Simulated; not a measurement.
A geometry from early in the relaxation of the (110) surface of bcc W, one added row of W in 4 (bottom of the slab: a bare face, its two planes held).

```
CELL_PARAMETERS angstrom
      2.75768     0.00000     0.00000
     -3.67690    10.39985     0.00000
      0.00000     0.00000    30.50000
ATOMIC_POSITIONS crystal
  W  0.50000 0.12500 0.26693
  W  0.50000 0.37500 0.26693
  W  0.50000 0.62500 0.26693
  W  0.50000 0.87500 0.26693
  W  0.00000 0.25000 0.34076
  W  0.00000 0.50000 0.34076
  W  0.00000 0.75000 0.34076
  W  0.00000 0.00000 0.34076
  W  0.50000 0.37500 0.41458
  W  0.50000 0.62500 0.41458
  W  0.50000 0.87500 0.41458
  W  0.50000 0.12500 0.41458
  W  0.00000 0.50000 0.48841
  W  0.00000 0.75000 0.48841
  W  0.00000 0.00000 0.48841
  W  0.00000 0.25000 0.48841
  W  0.50000 0.62500 0.56223
  W  0.50000 0.87500 0.56223
  W  0.50000 0.12500 0.56223
  W  0.50000 0.37500 0.56223
  W  0.00000 0.75000 0.63605
  W  0.00000 0.00000 0.63605
  W  0.00000 0.25000 0.63605
  W  0.00000 0.50000 0.63605
  W  0.50000 0.87500 0.73307
```

Set-up: 25 atoms, 14.2 Å thick at the start with caps and adatoms; mesh 14x4x1; 0.1 eV smearing; dipole correction on; one frame; held to the start's symmetry, so lower structures may exist; no spin, no spin-orbit, no U.

### Question
Which of the free atoms feel forces over three tenths of the largest in PBE run with an electronic-structure code, and what are they? Held atoms (counted from 1): 1, 2, 3, 4, 5, 6, 7, 8.

### Answer


```csv
atom,Fx (eV/Å),Fy,Fz
W25,0.00,0.00,-3.37
W21,-0.06,0.03,1.37
W22,0.06,-0.03,1.37
```
